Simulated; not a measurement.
Start of a relaxation of hBN-covered Co-slab on MoS2 (a run towards one local minimum of the spacing) (MoS2 trigonal-prismatic (1H); layers strained to one cell; started ferromagnetic):

```
CELL_PARAMETERS angstrom
      6.30796     0.00000     0.00000
     -3.15398     5.46286     0.00000
      0.00000     0.00000    32.24000
ATOMIC_POSITIONS crystal
  S  0.33333 0.16667 0.27916
  S  0.33333 0.66667 0.27916
  S  0.83333 0.16667 0.27916
  S  0.83333 0.66667 0.27916
  Mo 0.16667 0.33333 0.32754
  Mo 0.16667 0.83333 0.32754
  Mo 0.66667 0.33333 0.32754
  Mo 0.66667 0.83333 0.32754
  S  0.33333 0.16667 0.37593
  S  0.33333 0.66667 0.37593
  S  0.83333 0.16667 0.37593
  S  0.83333 0.66667 0.37593
  N  0.23810 0.04762 0.46588
  N  0.38095 0.47619 0.46588
  N  0.52381 0.90476 0.46588
  N  0.66667 0.33333 0.46588
  N  0.80952 0.76191 0.46588
  N  0.95238 0.19048 0.46588
  N  0.09524 0.61905 0.46588
  B  0.47619 0.09524 0.46588
  B  0.61905 0.52381 0.46588
  B  0.76191 0.95238 0.46588
  B  0.90476 0.38095 0.46588
  B  0.04762 0.80952 0.46588
  B  0.19048 0.23810 0.46588
  B  0.33333 0.66667 0.46588
  Co 0.23810 0.04762 0.53102
  Co 0.38095 0.47619 0.53102
  Co 0.52381 0.90476 0.53102
  Co 0.66667 0.33333 0.53102
  Co 0.80952 0.76191 0.53102
  Co 0.95238 0.19048 0.53102
  Co 0.09524 0.61905 0.53102
  Co 0.42857 0.28571 0.59429
  Co 0.57143 0.71429 0.59429
  Co 0.71429 0.14286 0.59429
  Co 0.85714 0.57143 0.59429
  Co 0.00000 0.00000 0.59429
  Co 0.14286 0.42857 0.59429
  Co 0.28571 0.85714 0.59429
  Co 0.23810 0.04762 0.65757
  Co 0.38095 0.47619 0.65757
  Co 0.52381 0.90476 0.65757
  Co 0.66667 0.33333 0.65757
  Co 0.80952 0.76191 0.65757
  Co 0.95238 0.19048 0.65757
  Co 0.09524 0.61905 0.65757
  Co 0.42857 0.28571 0.72084
  Co 0.57143 0.71429 0.72084
  Co 0.71429 0.14286 0.72084
  Co 0.85714 0.57143 0.72084
  Co 0.00000 0.00000 0.72084
  Co 0.14286 0.42857 0.72084
  Co 0.28571 0.85714 0.72084
```
Starting moments (μB, in the order of the record's atoms S S S S Mo Mo Mo Mo S S S S N N N N N N N B B B B B B B Co Co Co Co Co Co Co Co Co Co Co Co Co Co Co Co Co Co Co Co Co Co Co Co Co Co Co Co): 0.0 0.0 0.0 0.0 0.0 0.0 0.0 0.0 0.0 0.0 0.0 0.0 0.0 0.0 0.0 0.0 0.0 0.0 0.0 0.0 0.0 0.0 0.0 0.0 0.0 0.0 1.7 1.7 1.7 1.7 1.7 1.7 1.7 1.7 1.7 1.7 1.7 1.7 1.7 1.7 1.7 1.7 1.7 1.7 1.7 1.7 1.7 1.7 1.7 1.7 1.7 1.7 1.7 1.7.

Method: PBE+D3(BJ) (plane waves to 420 eV, PAW). No spin–orbit coupling. Its k-point mesh 6×6×1, Fermi–Dirac width 0.05 eV. A dipole correction is on.

Held fixed: the whole cell; x and y of atoms 41, 42, 43, 44, 45, 46, 47, 48, 49, 50, 51, 52, 53, 54 are held; free forces relaxed under 0.02 eV/Å.

Question: What does it relax into, and how much energy is released?

Answer: The energy falls by 1.089 eV, and the end has space group P3, which the start had and the run cannot lower; the largest move of an atom within the cell is 0.509 Å (N16).

```
CELL_PARAMETERS angstrom
      6.30796     0.00000     0.00000
     -3.15398     5.46286     0.00000
      0.00000     0.00000    32.24000
ATOMIC_POSITIONS crystal
  S  0.33410 0.16680 0.26380
  S  0.33333 0.66667 0.26363
  S  0.83320 0.16730 0.26380
  S  0.83270 0.66590 0.26380
  Mo 0.16679 0.33307 0.31228
  Mo 0.16628 0.83321 0.31228
  Mo 0.66667 0.33333 0.31267
  Mo 0.66693 0.83372 0.31228
  S  0.33224 0.16552 0.36105
  S  0.33333 0.66667 0.36035
  S  0.83448 0.16672 0.36105
  S  0.83328 0.66776 0.36105
  N  0.24426 0.04923 0.47038
  N  0.37730 0.47173 0.45414
  N  0.52827 0.90557 0.45414
  N  0.66667 0.33333 0.45011
  N  0.80497 0.75574 0.47038
  N  0.95077 0.19503 0.47038
  N  0.09443 0.62270 0.45414
  B  0.47635 0.09560 0.45716
  B  0.61925 0.52365 0.45716
  B  0.75512 0.95058 0.46980
  B  0.90440 0.38075 0.45716
  B  0.04942 0.80454 0.46980
  B  0.19546 0.24488 0.46980
  B  0.33333 0.66667 0.45327
  Co 0.24502 0.04969 0.53757
  Co 0.37872 0.47544 0.54251
  Co 0.52456 0.90328 0.54251
  Co 0.66667 0.33333 0.54377
  Co 0.80467 0.75498 0.53757
  Co 0.95031 0.19533 0.53757
  Co 0.09672 0.62128 0.54251
  Co 0.42528 0.28231 0.60284
  Co 0.57324 0.71423 0.60249
  Co 0.71769 0.14298 0.60284
  Co 0.85702 0.57472 0.60284
  Co 0.00000 0.00000 0.59954
  Co 0.14099 0.42676 0.60249
  Co 0.28577 0.85901 0.60249
  Co 0.23810 0.04762 0.66715
  Co 0.38095 0.47619 0.66704
  Co 0.52381 0.90476 0.66704
  Co 0.66667 0.33333 0.66703
  Co 0.80952 0.76190 0.66715
  Co 0.95238 0.19048 0.66715
  Co 0.09524 0.61905 0.66704
  Co 0.42857 0.28571 0.72914
  Co 0.57143 0.71429 0.72911
  Co 0.71429 0.14286 0.72914
  Co 0.85714 0.57143 0.72914
  Co 0.00000 0.00000 0.72915
  Co 0.14286 0.42857 0.72911
  Co 0.28571 0.85714 0.72911
```
Starting moments (μB, in the order of the record's atoms S S S S Mo Mo Mo Mo S S S S N N N N N N N B B B B B B B Co Co Co Co Co Co Co Co Co Co Co Co Co Co Co Co Co Co Co Co Co Co Co Co Co Co Co Co): 0.0 0.0 0.0 0.0 0.0 0.0 0.0 0.0 0.0 0.0 0.0 0.0 0.0 0.0 0.0 0.0 0.0 0.0 0.0 0.0 0.0 0.0 0.0 0.0 0.0 0.0 1.7 1.7 1.7 1.7 1.7 1.7 1.7 1.7 1.7 1.7 1.7 1.7 1.7 1.7 1.7 1.7 1.7 1.7 1.7 1.7 1.7 1.7 1.7 1.7 1.7 1.7 1.7 1.7.
